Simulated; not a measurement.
End structure of H2O on monolayer 1H WS2, one in a 3x3 cell, started at the site 'over W at depth 1.6 Å':

Host crystal: monolayer 1H WS2, with a band gap (PBE, scalar-relativistic without spin-orbit coupling).

```
CELL_PARAMETERS angstrom
      9.56220     0.00000     0.00000
     -4.78110     8.28111     0.00000
      0.00000     0.00000    22.50000
ATOMIC_POSITIONS crystal
  W  0.11082 0.22209 0.50015
  W  0.11104 0.55553 0.50007
  W  0.11100 0.88872 0.50009
  W  0.44450 0.22220 0.50004
  W  0.44444 0.55556 0.50000
  W  0.44439 0.88884 0.50003
  W  0.77780 0.22208 0.50004
  W  0.77777 0.55552 0.50004
  W  0.77780 0.88899 0.50003
  S  0.22222 0.11106 0.56988
  S  0.22225 0.44449 0.56988
  S  0.22223 0.77772 0.56990
  S  0.55559 0.11105 0.56987
  S  0.55556 0.44445 0.56985
  S  0.55557 0.77778 0.56986
  S  0.88867 0.11097 0.56997
  S  0.88878 0.44432 0.56989
  S  0.88873 0.77771 0.56990
  S  0.22208 0.11105 0.43030
  S  0.22206 0.44429 0.43025
  S  0.22211 0.77770 0.43022
  S  0.55554 0.11106 0.43019
  S  0.55554 0.44439 0.43019
  S  0.55553 0.77778 0.43018
  S  0.88892 0.11111 0.43016
  S  0.88889 0.44439 0.43021
  S  0.88890 0.77776 0.43021
  O  0.10769 0.21767 0.71547
  H  0.17742 0.33383 0.71297
  H  0.17625 0.17532 0.70272
```

Set-up: 30 atoms; mesh 2x2x1; 0.01 eV smearing; dipole correction on; 1 atoms held, the rest relaxed; no symmetry held; no spin, no spin-orbit, no U, no dispersion correction. At the end no host atom lies within bonding distance. In PBE it is, or lies within 0.03 eV of, the lowest of the starts that converged.

A negative adsorption energy means that the adsorbate is more stable on the surface than in its reference.

Problem. Predict the change of the step from the bottom to the top vacuum level, against the clean slab from PBE run with an electronic-structure code.

Solution. 0.24 eV

Problem. Give the adsorption energy against H2O(g) at the level PBE.

Solution. -0.036 eV
